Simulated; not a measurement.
Consider a (001) superlattice of 1 double layers of GaAs and 1 of InP (both in the zinc blende type), in-plane lattice that of Ge; the cell holds Ga1As1In1P1; its two interfaces are unlike, and offsets are their mean.

All values below come from PBE (plane waves to 420 eV, PAW). Spin–orbit coupling is left out; PBE gaps are too small against experiment. Its k-point mesh 8×8×5, Fermi–Dirac width 0.01 eV.

Problem. Predict its period and gap.

Solution. 
| Property | Result |
|---|---|
| period | 5.94 Å |
| in-plane lattice vector | 4.078 Å |
| strain of bulk GaAs held on this lattice, in plane and along the normal | +0.37 %, then -0.35 % |
| strain of bulk InP held on this lattice, in plane and along the normal | -3.23 %, then +3.33 % |
| PBE gap of the superlattice over the mesh and listed points off it | 0.14 eV |
